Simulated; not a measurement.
GaN (P6_3mc), r2SCAN with spin-orbit coupling, rigid bands: Condition of this run: biaxial stress in the c plane of -8 GPa (compression positive) (the target of the relaxation). band gap 2.10 eV, N_c = 1.87e18 cm⁻³ and N_v = 2.80e19 cm⁻³ at 300 K, conductivity masses along z (a = (3.25, 0.00, 0.00) Å; b = (-1.62, 2.81, 0.00) Å; c = (0.00, 0.00, 5.13) Å) of 0.176 mₑ (electrons) and 0.369 mₑ (holes). Take k_BT = 0.02585 eV.

What thermal injection velocity √(2k_BT/πm) limits a ballistic channel along the direction named?

1.28e7 cm/s for electrons and 8.86e6 cm/s for holes, a ratio of √(m_h/m_e) = 1.45, for dilute carriers.

A film of it is 5 nm thick, with its normal along the direction named. Estimate the confinement energies in an infinite well.

ħ²π²/(2m t²) = 0.376 eV·nm²/(m/mₑ × t²) gives 85.5 meV for electrons and 40.8 meV for holes, so in a well without an electric field the gap would widen to about 2.23 eV. The normal is the polar c axis, though, and an unscreened polarisation field would tilt the bands and can narrow the gap instead. Finite barriers and nonparabolic bands lower this, and with several valleys or bands that meet at the same edge energy the heaviest mass along the normal sets the lowest level, not this average.

What built-in voltage has an abrupt junction with N_A = 1e16 and N_D = 1e17 cm⁻³, all dopants ionised?

V_bi = E_g/e − (k_BT/e) ln(N_c N_v/(N_A N_D)) = 2.10 − 0.02585 × 10.87 = 1.82 V. It follows the computed gap one for one.

Rigid, parabolic bands with the computed gap; masses take one relaxation time for all states. Geometry: cell and atoms relaxed with PBEsol.
